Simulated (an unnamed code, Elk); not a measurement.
An unnamed-code input for a self-consistent single point of Tc2N (P6_3/mmc, 6 atoms in the cell) (DFT, LDA (PW92), plane waves, PAW files):

Unnamed-code input:
```yaml
# Tc2N
crystal:
  lattice:
    - [2.76820600, 0.00000000, 0.00000000]
    - [-1.38410300, 2.39733700, 0.00000000]
    - [0.00000000, 0.00000000, 9.48717400]
  atoms:
    - { symbol: Tc, position: [0.33333300, 0.66666700, 0.39245000] }
    - { symbol: Tc, position: [0.66666700, 0.33333300, 0.60755000] }
    - { symbol: Tc, position: [0.66666700, 0.33333300, 0.89245000] }
    - { symbol: Tc, position: [0.33333300, 0.66666700, 0.10755000] }
    - { symbol: N, position: [0.33333300, 0.66666700, 0.75000000] }
    - { symbol: N, position: [0.66666700, 0.33333300, 0.25000000] }
kpoints:
  mp_grid: { grid: [11, 11, 3] }
hamiltonian:
  xc: lda
  pseudopotentials: { paw: { folder: ./paw }, kind: paw }
scf:
  occupations: { method: gaussian, width: 0.1 eV }
output:
  forces: true
  eigenvalues: true
  stress: true
```

Task: Give the Elk input for the same structure, mesh, smearing and functional.

Result: One input that does it (others would too):

```
tasks
  0

xctype
  3

tforce
  .true.

rgkmax
  8.0

gmaxvr
  18.0

lmaxapw
  10

lmaxo
  8

nxlo
  2

lorbcnd
  .true.

lradstp
  2

nrmtscf
  2.0

rmtscf
  0.86

lmaxi
  4

stype
  0

swidth
  0.00367493

scale
  1.889726125

avec
    2.7682061623   -0.0000000377    0.0000000000
   -1.3841030485    2.3973368783    0.0000000000
    0.0000000000    0.0000000000    9.4871740000

sppath
  'species/'

atoms
  2   : nspecies
  'Tc.in'   : spfname
  4   : natoms; atposl, bfcmt below
  0.3333333333  0.6666666667  0.3924500000    0.0 0.0 0.0
  0.6666666667  0.3333333333  0.6075500000    0.0 0.0 0.0
  0.6666666667  0.3333333333  0.8924500000    0.0 0.0 0.0
  0.3333333333  0.6666666667  0.1075500000    0.0 0.0 0.0
  'N.in'   : spfname
  2   : natoms; atposl, bfcmt below
  0.3333333333  0.6666666667  0.7500000000    0.0 0.0 0.0
  0.6666666667  0.3333333333  0.2500000000    0.0 0.0 0.0

ngridk
  11 11 3
```

Basis, cutoffs, solver keys and any potentials are the target program's own. This input uses DFT, LDA (PW92), all-electron FP-LAPW, Elk's shipped species files, APW+lo basis with extra local orbitals. LDA parametrisations can differ slightly between programs.

The starting cell comes from a database of computed structures (which also holds hypothetical and non-ambient phases and stackings), without a prior relaxation at this level. For this run, on top of that: lattice scaled by 0.98.
